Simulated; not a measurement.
Band offsets of CdS less BeTe at a (001) junction, both in the zinc blende type (CdS held in this type, which need not be the stable form) on the lattice of BeTe, plain interfaces, from a 6/6 superlattice relaxed at PBE. Every level ran on that geometry; hybrids on coarser meshes.

Values marked by level come from PBE (plane waves to 420 eV, PAW); r2SCAN (plane waves to 500 eV, PAW); HSE06 (plane waves to 420 eV, PAW). Geometries and values that name no level are of the first. No spin–orbit coupling; with elements this heavy it can move edges by tenths of an eV. Its k-point mesh 6×6×1, Fermi–Dirac width 0.01 eV. HSE06 ran on meshes of its own (5×5×4, 5×5×3, 4×4×1); its edges and gaps are taken over the mesh and over extra points off it, mostly where PBE has its edges.

```json
[
 {"level": "PBE", "valence offset (eV)": "-0.85", "conduction offset (eV)": "-1.91", "alignment": "type II"},
 {"level": "r2SCAN", "valence offset (eV)": "-0.97", "conduction offset (eV)": "-1.93", "alignment": "type II"},
 {"level": "HSE06 edges, PBE line-up", "valence offset (eV)": "…", "conduction offset (eV)": "…", "alignment": "…"},
 {"level": "HSE06", "valence offset (eV)": "…", "conduction offset (eV)": "…", "alignment": "–"}
]
```

Problem. Fill in the missing entries.

Solution. 
- HSE06 edges, PBE line-up, valence offset (eV): -1.04
- HSE06 edges, PBE line-up, conduction offset (eV): -1.77
- HSE06 edges, PBE line-up, alignment: type II
- HSE06, valence offset (eV): -1.13
- HSE06, conduction offset (eV): -1.86

Against the last row, PBE's valence offset differs by +0.28 eV and its conduction offset by -0.05 eV (PBE less that row).
